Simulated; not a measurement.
Abridged output:

```
Relaxation: its limit of steps is 50 (relax.max_steps)
Pseudopotential: W, paw, valence charge 14
Crystal: 1 atoms, lattice volume = 16.862 Å³
Basis set: ecut = 420 eV, 321 PW (Γ), exchange–correlation on 48×48×40 points (8 copies of the dense FFT grid, shifted against one another)
Bands: 11, of which v1, the nominal top of the filled ones, is band 7 counted from 1 (6 counted from 0)
Symmetry: 16 space group operations
k-points: 1800 of 24389
Functional: x = pbe(κ = 0.804, μ = 0.2195149727645171), c = pbe(β = 0.06672455060314922)
SCF iter   1: F=—  HF=-10384.782113 eV  |F-HF|=—  |Δ(HF+E_count)|=         —  Δρ=2.25e-3  dr2=3.27e-4  ethr=1.77e-3  ⟨swp⟩=5.0  Hψ=104081  notcnv=0
SCF iter   2: F=—  HF=-10384.781912 eV  |F-HF|=—  |Δ(HF+E_count)|=   2.01e-4  Δρ=1.11e-3  dr2=6.14e-5  ethr=2.33e-6  ⟨swp⟩=2.5  Hψ=43102  notcnv=0
SCF 1 converged in 6 iterations: F = -10384.781945 eV  dr2 = 3.24e-11
relax step   1: F+E_penalty+E_count = -10384.78194490 eV  Δ(F+E_penalty+E_count) = +0.000e0 eV  max|allowed force component| = 0.000e0 eV/Å  Δτ_max = 0.0000 Å  P = -11.855 GPa  Ω = 16.862 Å³  fix = [a, b, gamma]  reactions: a -16.123, b -16.123 GPa  (6 SCF iters, dr2 threshold 1.00e-7 eV, accepted)
[... steps on the carried basis left out ...]
relax step   4: F+E_penalty+E_count = -10384.78318127 eV  Δ(F+E_penalty+E_count) = -6.877e-6 eV  max|allowed force component| = 0.000e0 eV/Å  Δτ_max = 0.0000 Å  P = -10.025 GPa  Ω = 16.748 Å³  energy of the carried Pulay correction = +4.773e-5 eV  fix = [a, b, gamma]  reactions: a -15.040, b -15.040 GPa  (2 SCF iters, dr2 threshold 9.62e-8 eV, accepted)
Crystal: 1 atoms, lattice volume = 16.748 Å³
SCF iter   1: F=—  HF=-10384.783134 eV  |F-HF|=—  |Δ(HF+E_count)|=         —  Δρ=2.53e-5  dr2=2.98e-8  ethr=3.18e-8  ⟨swp⟩=3.0  Hψ=161522  notcnv=0
SCF iter   2: F=—  HF=-10384.783134 eV  |F-HF|=—  |Δ(HF+E_count)|=   1.25e-7  Δρ=1.22e-5  dr2=6.39e-9  ethr=2.13e-10  ⟨swp⟩=2.3  Hψ=28575  notcnv=0
SCF 5 converged in 5 iterations: F = -10384.783134 eV  dr2 = 5.48e-14
SCF converged after 5 iterations
Free energy (F): -10384.783134 eV
Internal energy: -10384.766789 eV  (E = F + TS)
E sigma→0 (E₀):  -10384.774961 eV
Entropy (-TS):   -0.016345 eV (-16.345 meV/atom)
Fermi energy:    21.236697 eV
--- Forces (eV/Å), atoms counted from 1 ---
  atom   1  W      0.00000000    -0.00000000     0.00000000
--- Stress (GPa, compression-positive) ---
      -15.039106       0.000000      -0.000000
        0.000000     -15.039106       0.000000
       -0.000000       0.000000       0.003109
  P = ⅓ Tr σ = -10.0250 GPa (-100.250 kbar)
--- Relaxed structure (4 steps of the walk, 3 accepted, 1 SCFs on fresh bases) ---
  cell:  # Å, volume = 16.7482 Å³
    - [3.2793128061, 4.1681607209609483e-22, 5.228429218231833e-11]
    - [4.168160951112895e-22, 3.2793128061, -5.228429362584984e-11]
    - [1.6396564030251692, -1.6396564030251692, 1.5574047983031956]
  atoms:
    - { symbol: W, position: [0.0, 0.0, 0.0] }
```

Task: What was computed, and what are the main results?

Result: W, 1 atom in the cell, with PBE/PAW, no spin-orbit coupling. The last SCF converged to F = -10384.783134 eV, or -10384.7831 eV per atom, at a pressure of -10.03 GPa. The total energy compares only with runs of the same code, potentials and settings.

The cells carry an imposed strain or load. Whether these cells are dynamically stable was not tested. The final runs are not spin-polarised. The cell was made from W in the bcc (W type) structure (space group Im-3m, No. 229) by this change: biaxial strain +3.00 %, plane normal [001], relaxed out of plane.

Keys are those of the program.
